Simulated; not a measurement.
Cell and atoms of molten Si10Pb12O32: The frame is taken from the liquid, at a set temperature of 1700 K (mean kinetic temperature of the stretch 1733 K), run with the CHGNet potential and a short-range wall. O atoms were pushed apart under 1.9 Å during the dynamics, to hinder bonds among them. The volume is set by the preparation, not predicted. It is a model cell: composition and starting density were chosen by hand, and all elements were melted together. The stretch lasted under a few ps.

```yaml
crystal:
  lattice:
    - [9.62755, 0.00000, 0.00000]
    - [0.00000, 9.62755, 0.00000]
    - [0.00000, 0.00000, 9.62755]
  atoms:
    - { symbol: Si, position: [0.84565, 0.68532, 0.22987] }
    - { symbol: Si, position: [0.74143, 0.38203, 0.47743] }
    - { symbol: Si, position: [0.37657, 0.83663, 0.36385] }
    - { symbol: Si, position: [0.00887, 0.28495, 0.30797] }
    - { symbol: Si, position: [0.71474, 0.12223, 0.30403] }
    - { symbol: Si, position: [0.55496, 0.62648, 0.15367] }
    - { symbol: Si, position: [0.90032, 0.85007, 0.78187] }
    - { symbol: Si, position: [0.01787, 0.46604, 0.06341] }
    - { symbol: Si, position: [0.36318, 0.75553, 0.59575] }
    - { symbol: Si, position: [0.33868, 0.26886, 0.80455] }
    - { symbol: Pb, position: [0.71579, 0.72700, 0.51718] }
    - { symbol: Pb, position: [0.86651, 0.26968, 0.80486] }
    - { symbol: Pb, position: [0.40763, 0.37215, 0.41986] }
    - { symbol: Pb, position: [0.66636, 0.92018, 0.00411] }
    - { symbol: Pb, position: [0.13716, 0.48614, 0.68845] }
    - { symbol: Pb, position: [0.22518, 0.10029, 0.11768] }
    - { symbol: Pb, position: [0.21300, 0.76477, 0.95785] }
    - { symbol: Pb, position: [0.19100, 0.99879, 0.61216] }
    - { symbol: Pb, position: [0.62752, 0.10988, 0.67071] }
    - { symbol: Pb, position: [0.99682, 0.92895, 0.37523] }
    - { symbol: Pb, position: [0.56758, 0.54529, 0.81885] }
    - { symbol: Pb, position: [0.64393, 0.28433, 0.09031] }
    - { symbol: O, position: [0.77360, 0.32904, 0.62909] }
    - { symbol: O, position: [0.90444, 0.72672, 0.38191] }
    - { symbol: O, position: [0.23856, 0.78705, 0.71775] }
    - { symbol: O, position: [0.39459, 0.22081, 0.63759] }
    - { symbol: O, position: [0.16024, 0.25246, 0.75175] }
    - { symbol: O, position: [0.62870, 0.25601, 0.39778] }
    - { symbol: O, position: [0.82802, 0.82427, 0.13928] }
    - { symbol: O, position: [0.53593, 0.69702, 0.98968] }
    - { symbol: O, position: [0.65764, 0.22029, 0.87032] }
    - { symbol: O, position: [0.05825, 0.56176, 0.92730] }
    - { symbol: O, position: [0.76930, 0.01698, 0.42136] }
    - { symbol: O, position: [0.29374, 0.69871, 0.45253] }
    - { symbol: O, position: [0.96596, 0.94519, 0.62289] }
    - { symbol: O, position: [0.50051, 0.77008, 0.26703] }
    - { symbol: O, position: [0.99366, 0.58460, 0.19691] }
    - { symbol: O, position: [0.86921, 0.39727, 0.02775] }
    - { symbol: O, position: [0.90465, 0.17158, 0.24810] }
    - { symbol: O, position: [0.45953, 0.48567, 0.18606] }
    - { symbol: O, position: [0.01885, 0.89897, 0.89133] }
    - { symbol: O, position: [0.36813, 0.44641, 0.83663] }
    - { symbol: O, position: [0.58997, 0.08849, 0.20243] }
    - { symbol: O, position: [0.10024, 0.22878, 0.43071] }
    - { symbol: O, position: [0.70515, 0.59159, 0.21307] }
    - { symbol: O, position: [0.10542, 0.35222, 0.17330] }
    - { symbol: O, position: [0.38091, 0.19484, 0.93980] }
    - { symbol: O, position: [0.91952, 0.70191, 0.72370] }
    - { symbol: O, position: [0.87031, 0.39670, 0.36527] }
    - { symbol: O, position: [0.73604, 0.91349, 0.78770] }
    - { symbol: O, position: [0.28836, 0.94729, 0.27441] }
    - { symbol: O, position: [0.62106, 0.51496, 0.47775] }
    - { symbol: O, position: [0.48383, 0.67524, 0.65358] }
    - { symbol: O, position: [0.44844, 0.89605, 0.50729] }
```

Calculation: PBE, scalar-relativistic without spin-orbit coupling (plane waves to 420 eV, PAW). Sampling: the zone centre alone; Fermi-Dirac width 0.1 eV; no spin polarisation.

Q: What static pressure (without the ions' kinetic part) does the frame have on this sampling and cutoff?

A: 2.87 GPa

Q: Predict the force on each atom.

A: 
| atom | Fx | Fy | Fz |
|---|---|---|---|
| Si1 | 3.54 | -1.60 | -2.15 |
| Si2 | -2.02 | 1.09 | -3.08 |
| Si3 | 1.12 | -0.89 | -2.63 |
| Si4 | -1.34 | 2.69 | 0.93 |
| Si5 | 2.06 | -0.25 | 3.75 |
| Si6 | -4.38 | 0.73 | 0.92 |
| Si7 | 1.51 | 2.75 | -2.97 |
| Si8 | -1.84 | 2.02 | 2.21 |
| Si9 | -1.87 | 1.87 | 1.43 |
| Si10 | -2.49 | 2.51 | -4.39 |
| Pb11 | -0.27 | 1.24 | 1.73 |
| Pb12 | 3.92 | -0.84 | 3.81 |
| Pb13 | 0.23 | 0.61 | -0.24 |
| Pb14 | -1.13 | -0.21 | 1.04 |
| Pb15 | -0.41 | 0.08 | 0.91 |
| Pb16 | -0.18 | 1.02 | -1.13 |
| Pb17 | -1.70 | -0.56 | -0.45 |
| Pb18 | -1.25 | 2.85 | 0.90 |
| Pb19 | -1.34 | -1.04 | -1.50 |
| Pb20 | -0.97 | 1.43 | 0.23 |
| Pb21 | 1.57 | -0.92 | -0.40 |
| Pb22 | -0.63 | 2.97 | -1.57 |
| O23 | -1.40 | 1.00 | -2.43 |
| O24 | -0.87 | -0.97 | 0.67 |
| O25 | 1.71 | -0.48 | -1.00 |
| O26 | 0.96 | 0.58 | 2.08 |
| O27 | 1.91 | 0.56 | 1.57 |
| O28 | 2.24 | 0.38 | 0.23 |
| O29 | 0.32 | 0.17 | 0.02 |
| O30 | 0.19 | -0.35 | 2.67 |
| O31 | -0.17 | -0.18 | 0.30 |
| O32 | 2.15 | -0.69 | -0.02 |
| O33 | -0.34 | -0.39 | -0.53 |
| O34 | -0.33 | 1.04 | -1.54 |
| O35 | -0.22 | 0.07 | 0.89 |
| O36 | 0.30 | -1.54 | -1.13 |
| O37 | -1.18 | 0.50 | -1.98 |
| O38 | 0.06 | -0.59 | -0.76 |
| O39 | -3.61 | -2.42 | -1.54 |
| O40 | 0.77 | 1.23 | -0.58 |
| O41 | 0.42 | 0.25 | 1.20 |
| O42 | -1.85 | -1.70 | -1.15 |
| O43 | 0.00 | -1.19 | -0.48 |
| O44 | 1.11 | 0.04 | -0.11 |
| O45 | 1.39 | 0.05 | 0.13 |
| O46 | -0.33 | -0.36 | -0.21 |
| O47 | 0.36 | -2.40 | 2.66 |
| O48 | -1.13 | -3.10 | -0.97 |
| O49 | 0.69 | -0.25 | 1.11 |
| O50 | 1.90 | -0.97 | -0.17 |
| O51 | 0.11 | -0.84 | 0.84 |
| O52 | 1.65 | -2.66 | 0.12 |
| O53 | 2.27 | -1.73 | 1.67 |
| O54 | -1.23 | -0.57 | 1.08 |
(forces in eV/Å)
